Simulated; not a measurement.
# AlAs: response to strain

Consider AlAs in the zinc blende structure (space group F-43m, No. 216).

```xyz
2
Lattice="0.0000 2.8371 2.8371 2.8371 0.0000 2.8371 2.8371 2.8371 0.0000" Properties=species:S:1:pos:R:3 pbc="T T T"
As     4.2557     4.2557     4.2557
Al     0.0000     0.0000     0.0000
```

Cartesian axes are those of the cell as printed.

Strains are applied to the cell and any free atomic positions relax.

Method: PBEsol/PAW, no spin-orbit coupling, earlier PAW set.

Q: Only one of these has a direct gap. Which?
A) tensor shear ε_xz = −3.35 %
B) tensor shear ε_xz = +0.79 %
C) isotropic strain +2.38 %

A: C, isotropic strain +2.38 %. Computed: isotropic strain +2.38 %: direct at Γ; tensor shear ε_xz = +0.79 %: indirect, Γ → X; tensor shear ε_xz = −3.35 %: indirect, Γ → X

No phonon test of stability was made. k-point labels follow each cell's own Brillouin zone.
